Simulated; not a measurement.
Consider a (110) superlattice of 11 layers of GaAs and 9 of InAs (both in the zinc blende type), in-plane lattice that of InAs; the cell holds Ga11As20In9; the substrate's cell, relaxed on its own mesh, departs from cubic by 0.2 %.

Method: PBE (plane waves to 420 eV, PAW). No spin–orbit coupling; PBE gaps are too small against experiment. Its k-point mesh 7×5×1, Fermi–Dirac width 0.01 eV.

Task: Predict its period and gap.

Result: The period comes out as 41.43 Å, the in-plane lattice vector is 4.378 Å and the strain of bulk GaAs held on this lattice, in plane and along the normal comes out as +7.75 and +7.54 %, then -2.54 %. The PBE gap of the superlattice over the mesh and listed points off it is under 0.05 eV, a closing that PBE's small gaps can cause.
